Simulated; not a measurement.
What non-magnetic does to V

The reference is V in the bcc (W type) structure (space group Im-3m, No. 229; a = 2.997 Å).

The base was first relaxed with spin polarisation from a starting moment of 2 μB, which died away. For the changed run, spin polarisation is off from the start and the cell is relaxed again. Both end in the same non-magnetic state, so the tiny shift in volume is only the scatter of the relaxation.

Method: PBE, no spin-orbit coupling, earlier PAW set. Γ-centred 22×22×22 mesh, Fermi–Dirac width 0.05 eV.

| quantity | base | changed | shift |
|---|---|---|---|
| volume per atom | 13.46 Å³ | 13.47 Å³ | +0.001 Å³ |
| lattice parameter a | 2.997 Å | 2.997 Å | 0.000 Å |
| space group (of the atoms, moments ignored) | Im-3m (No. 229) | Im-3m (No. 229) | – |
| shortest interatomic distance | 2.596 Å | 2.596 Å | 0.000 Å |
| energy relative to the base (σ→0) | 0.00 eV/atom | 0.00 eV/atom | 0.00 eV/atom |
| band gap | zero | zero | – |

No phonon test of stability was made. Only a ferromagnetic start was tried for the base; another magnetic solution may exist. The final runs are not spin-polarised.
